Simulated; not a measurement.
Structure of liquid or glassy (it is in mid-quench) C96 (periodic cell): The frame is taken from the quench, at a set temperature of 3262 K (mean kinetic temperature of the ramp that ends there 3416 K), run with the CHGNet potential and a short-range wall. The volume is set by the preparation, not predicted. It is a model cell: composition and starting density were chosen by hand, and all elements were melted together. Levels lie close to the Fermi energy in this frame, and no moments were tried. The stretch lasted under a few ps.

```xyz
96
Lattice="10.0398 0.0000 0.0000 0.0000 10.0398 0.0000 0.0000 0.0000 10.0398" Properties=species:S:1:pos:R:3 pbc="T T T"
C      4.4125     9.5158     0.7183
C      8.3678     8.6327     0.4148
C      6.2449     0.0422     3.4862
C      4.2514     4.6373     6.4409
C      3.2425     5.5949     6.8905
C      3.5915     7.2639     2.6613
C      0.8851     0.2039     7.0238
C      5.6934     2.6882     8.9869
C      9.7981     6.2459     8.1996
C      0.3646     4.5808     0.4025
C      1.0498     7.9408     6.7494
C      3.5043     9.5806     1.6102
C      0.2475     0.9157     8.3559
C      8.0854     8.6116     1.6265
C      5.6347     8.8788     3.8198
C      4.8375     1.1372     0.4504
C      7.7600     2.4418     5.3951
C      8.9190     2.3619     0.7133
C      7.4161     2.1402     2.7877
C      9.6861     6.5451     1.7453
C      8.1089     8.4983     6.7958
C      0.8524     1.4806     3.6318
C      2.1492     6.1343     6.7050
C      7.0914     5.9597     4.7166
C      1.8483     9.1404     6.5622
C      3.7124     1.4388     5.6002
C      1.8136     5.4224     2.0330
C      5.0788     2.2579     7.7743
C      8.5797     0.0067     9.9094
C      9.7774     3.3918     5.5295
C      5.0946     1.1862     5.5410
C      5.8505     4.1893     9.2572
C      9.3414     3.7347     0.1894
C      5.7850     6.7997     3.0386
C      9.6579     4.7304     7.5232
C      5.5364     5.3463     3.0190
C      7.2129     9.4759     2.4592
C      2.4513     9.5481     2.6007
C      5.3859     7.6013     9.2518
C      2.9289     4.4506     0.4931
C      9.9685     2.5554     7.9133
C      1.0709     6.7501     7.3701
C      8.7141     2.0000     2.4081
C      4.8245     7.7734     2.9063
C      7.2849     1.7945     4.1561
C      8.7602     7.5844     2.5004
C      6.2268     0.6509     4.6914
C      8.3998     7.8361     9.3709
C      9.4794     2.0804     3.5292
C      6.1803     4.8893     8.0645
C      7.6172     6.2678     5.8594
C      9.3134     8.4896     4.6491
C      6.8155     4.1929     7.0856
C      0.9911     1.3664     6.2433
C      1.2636     7.5232     3.1520
C      0.6671     1.5129     9.6339
C      1.4984     2.1633     0.3910
C      3.1149     9.4511     6.3381
C      6.5193     7.0676     4.1311
C      4.1220     5.0514     0.9187
C      9.2397     4.5935     6.2450
C      6.6527     2.9869     6.4193
C      9.3034     3.6036     8.4804
C      9.0047     2.9010     4.7276
C      5.5732     4.6653     0.5033
C      6.3919     2.8571     1.6892
C      9.1022     9.9499     8.5095
C      9.7554     5.7075     0.6048
C      4.2511     1.1952     8.0935
C      2.5434     8.1340     3.0980
C      8.0231     4.9755     6.3679
C      5.5363     2.3436     0.5772
C      9.8222     8.1999     3.5617
C      7.1861     7.8121     6.1064
C      6.9319     5.9367     8.5300
C      3.5786     0.6411     6.9948
C      1.6268     4.5802     0.8970
C      6.0193     4.8697     4.4094
C      5.9842     7.9136     5.0886
C      6.8228     7.0667     9.1258
C      0.7949     6.1069     2.7433
C      3.3263     6.0334     1.7893
C      9.2162     8.5749     6.1116
C      9.1567     6.5320     9.3899
C      2.8647     1.2235     4.6439
C      5.6074     2.2389     6.4862
C      3.7415     1.5337     9.5043
C      8.7822     8.6022     8.1038
C      5.1015     8.4792    10.0063
C      5.7989     4.1370     1.8976
C      1.6362     0.6194     3.0722
C      5.1029     4.6052     5.4725
C      2.7450     2.9345     0.3037
C      0.2450     2.3778     6.4557
C      9.4604     1.0784     0.3843
C      1.4157     1.3903     4.8873
```

These are PBE, scalar-relativistic without spin-orbit coupling (plane waves to 420 eV, PAW) values and carry that method's errors. Sampling: one k-point at (1/4, 1/4, 1/4); Fermi-Dirac width 0.1 eV; no spin polarisation. One k-point is coarse where levels lie close to the Fermi energy, as here: forces can move by some tenths of an eV/Å on a denser mesh.

**Question.** What static pressure (without the ions' kinetic part) does the frame have on this sampling and cutoff?

**Answer.** 29.6 kbar

**Question.** List the forces that the calculation returns.

**Answer.** 
```csv
atom,Fx,Fy,Fz
C1,3.69,0.90,-2.22
C2,1.06,7.77,-7.04
C3,1.07,-6.28,-3.81
C4,-1.84,3.25,-0.65
C5,4.44,-4.31,-2.34
C6,-1.31,-0.65,-2.50
C7,2.16,2.37,0.83
C8,0.24,5.94,4.88
C9,2.80,-3.83,-4.43
C10,0.47,-2.86,0.19
C11,-0.90,3.27,-1.02
C12,-3.75,1.03,2.95
C13,-1.70,-1.19,-3.14
C14,-3.90,-0.47,13.57
C15,-3.31,-4.51,-0.05
C16,-2.76,-1.28,-1.43
C17,-1.67,2.11,-5.63
C18,1.67,1.33,4.10
C19,-2.46,0.41,-2.22
C20,-0.10,-1.43,4.27
C21,2.36,1.47,4.05
C22,-6.75,3.60,0.26
C23,-2.23,0.17,2.56
C24,-1.48,-3.36,-1.77
C25,-3.97,-1.46,2.24
C26,2.88,-2.37,0.85
C27,2.82,2.43,-0.76
C28,0.25,-1.90,2.21
C29,3.18,-1.62,-0.88
C30,7.14,7.26,11.00
C31,4.69,2.46,0.54
C32,-0.90,-4.42,-1.76
C33,-1.32,-5.91,-3.86
C34,-2.03,-3.16,-3.47
C35,-1.18,3.49,7.07
C36,2.36,-4.92,-0.46
C37,-0.91,1.28,1.10
C38,1.88,0.72,-1.15
C39,5.69,-3.25,-2.44
C40,2.02,-8.87,-3.89
C41,-0.77,-4.19,-2.68
C42,-3.31,0.04,0.23
C43,-1.99,2.46,-3.41
C44,3.57,0.96,0.65
C45,-5.29,-0.40,6.37
C46,3.77,-0.16,-2.58
C47,0.51,7.06,-1.21
C48,-1.97,-4.59,-2.80
C49,5.25,-0.03,1.06
C50,1.47,0.95,3.34
C51,0.10,2.58,3.02
C52,-1.99,1.59,7.66
C53,4.70,-0.56,-4.75
C54,0.95,-5.25,-3.77
C55,-2.87,-0.86,1.83
C56,-1.16,-4.33,2.04
C57,4.76,2.60,-1.00
C58,1.71,1.49,2.85
C59,-0.15,-1.14,0.84
C60,-2.02,2.99,-0.15
C61,8.76,-6.14,-4.24
C62,7.50,1.01,-2.63
C63,2.06,1.40,1.53
C64,-7.37,-7.49,-7.99
C65,-3.94,1.82,3.37
C66,-0.43,-0.30,2.76
C67,0.26,0.20,3.92
C68,-6.71,9.13,-1.40
C69,-3.93,0.24,1.16
C70,-5.00,-0.71,-0.64
C71,-8.05,3.27,3.37
C72,2.05,-4.47,-1.15
C73,2.62,-3.57,-6.31
C74,-4.18,-4.70,-2.88
C75,-0.08,0.19,-1.05
C76,0.15,-1.28,-2.86
C77,1.11,2.85,4.46
C78,-1.04,1.94,-0.35
C79,3.70,3.65,0.05
C80,-1.33,2.56,-0.19
C81,1.35,4.46,-2.42
C82,-0.65,0.45,3.89
C83,4.63,0.94,-6.58
C84,1.66,-1.31,1.20
C85,-5.35,1.10,-1.30
C86,-3.59,-4.54,0.26
C87,1.32,-0.17,1.47
C88,-2.06,1.37,1.34
C89,-4.44,6.31,4.26
C90,1.38,2.97,-0.81
C91,4.47,-4.21,-2.81
C92,0.11,0.96,-1.56
C93,-0.85,-2.05,-3.06
C94,-2.01,7.62,4.32
C95,-1.67,2.69,-0.89
C96,5.92,-0.57,0.47
```
(forces in eV/Å)
